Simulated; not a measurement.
Surface: Si(100) surface of dimers buckled in the p(2x2) pattern, one row of 4 dimers, 5 layers, bottom layer H-capped and fixed; cell 7.7 x 15.3 Å; about 6 Å thick over the host's atoms, 24 atoms held; the lower dihydride is canted and the layers over it are shifted sideways by a few tenths of an Å, alike in all states. These are PBE-D3(BJ) (plane waves to 420 eV, PAW) values and carry that method's errors. k mesh 2 x 1 x 1. The slab states were run without spin polarisation. A thicker slab, a larger cell or a denser mesh can move such energies by a tenth of an eV or more. No zero-point or entropy terms are included. Each state was relaxed from one prepared geometry.

One SiH2Cl2 a cell is brought to Si(100) with buckled dimers. Relaxed result near the molecule:

```csv
atom,x (Å),y (Å),z (Å)
Si(3),4.200,4.495,7.899
Si(28),1.546,8.344,7.938
Si(30),3.826,8.315,7.229
Si(a0),3.698,7.103,10.821
Cl(a1),2.706,8.493,11.948
Cl(a2),5.170,8.085,9.703
H(a3),2.764,6.458,9.869
H(a4),4.429,6.170,11.714
```

Task: What is the adsorption energy against the free SiH2Cl2 and the slab before, and how much of it is dispersion?

Result: -0.48 eV (negative: bound); the D3 term gives -0.37 eV of it. Its closest contacts to the rest of the cell: Cl(a2)...Si(30) 2.82 Å, H(a3)...Si(28) 2.96 Å, H(a3)...Si(3) 3.13 Å.
